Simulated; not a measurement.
hcp Ru (1 0 0) on Si0.5Ge0.5, ordered in pairs of (001) planes (0 0 1) (film strained to the substrate, started from cuts of the bulks and a machine-learned relaxation)

A periodic stack without vacuum, hcp Ru (1 0 0) on Si0.5Ge0.5, ordered in pairs of (001) planes (0 0 1) (film strained to the substrate, started from cuts of the bulks and a machine-learned relaxation): substrate slab Ge18Si12, film Ru32, surface cells [[0, -1], [3, 1]] and [[2, 0], [1, 2]], film strained by -2.1 and +2.9 %, outermost planes Ge/Ge and Ru/Ru as cut, which need not be the usual terminations and can put a slab off its formula.

The start was prepared with a machine-learned potential, and the result is one local minimum, with the in-plane cell held and forces under 0.04 eV/Å; the film can end far from its bulk form.

All values below come from PBE (plane waves to 420 eV, PAW). No spin–orbit coupling; the runs are not spin-polarised; PBE gaps are too small against experiment. Its k-point mesh 5×3×1, Fermi–Dirac width 0.05 eV.

| Property | Result |
|---|---|
| interface area | 47.1 Å² |
| period | 22.63 Å |
| gaps between the outermost planes at the two interfaces | -0.53 and -0.54 Å |
| Ge–Ru contacts across the interfaces within 1.22 times the sum of covalent radii | 49, mean 2.56 Å |
| Ru–Si contacts across the interfaces within 1.22 times the sum of covalent radii | 2, mean 2.40 Å |

```
CELL_PARAMETERS angstrom
      5.60102     0.00001     0.02905
      2.81198     8.40162     0.02084
      2.70132     2.10420    22.64550
ATOMIC_POSITIONS crystal
  Ge 0.26229 0.96838 0.99872
  Ge 0.52255 0.42364 0.99902
  Ge 0.83553 0.86819 0.00195
  Ge 0.52408 0.11835 0.07482
  Ge 0.91188 0.38391 0.05658
  Ge 0.34152 0.72261 0.08011
  Ge 0.83991 0.88019 0.25708
  Ge 0.17691 0.21793 0.25563
  Ge 0.50580 0.55098 0.25541
  Ge 0.47998 0.03456 0.32198
  Ge 0.81642 0.36427 0.32046
  Ge 0.15318 0.70156 0.32174
  Ge 0.74166 0.76488 0.52080
  Ge 0.18507 0.11642 0.49694
  Ge 0.36630 0.51056 0.50235
  Ge 0.62050 0.22571 0.57529
  Ge 0.04644 0.32427 0.57786
  Ge 0.30607 0.78080 0.57847
  Si 0.38834 0.91576 0.13899
  Si 0.70765 0.24952 0.13752
  Si 0.05322 0.57579 0.12891
  Si 0.02389 0.06649 0.19561
  Si 0.35197 0.40581 0.19299
  Si 0.70872 0.72794 0.19297
  Si 0.27936 0.85798 0.38466
  Si 0.63608 0.17988 0.38439
  Si 0.95528 0.51966 0.38165
  Si 0.93138 0.99523 0.44870
  Si 0.27568 0.34041 0.43855
  Si 0.59595 0.67372 0.43965
  Ru 0.78945 0.25766 0.67210
  Ru 0.28853 0.27516 0.66794
  Ru 0.02843 0.77218 0.67290
  Ru 0.55735 0.75861 0.66519
  Ru 0.60357 0.50259 0.59058
  Ru 0.04431 0.59660 0.58836
  Ru 0.89730 0.96434 0.55501
  Ru 0.36491 0.04109 0.59206
  Ru 0.49159 0.24239 0.77261
  Ru 0.00417 0.23820 0.77234
  Ru 0.74348 0.74025 0.77255
  Ru 0.25525 0.73957 0.77138
  Ru 0.40313 0.50809 0.70357
  Ru 0.89840 0.50732 0.70322
  Ru 0.63384 0.00673 0.70014
  Ru 0.16397 0.00634 0.70327
  Ru 0.21153 0.21494 0.87403
  Ru 0.71431 0.21461 0.87363
  Ru 0.47287 0.71345 0.87417
  Ru 0.94257 0.71175 0.87685
  Ru 0.10262 0.48369 0.80487
  Ru 0.61678 0.48035 0.80612
  Ru 0.36859 0.98182 0.80480
  Ru 0.85672 0.98200 0.80398
  Ru 0.82777 0.15182 0.98630
  Ru 0.26343 0.24704 0.98921
  Ru 0.09961 0.59821 0.02275
  Ru 0.59517 0.69096 0.98533
  Ru 0.84005 0.44560 0.91261
  Ru 0.31577 0.46384 0.90459
  Ru 0.07645 0.94907 0.90445
  Ru 0.57475 0.96329 0.90908
```
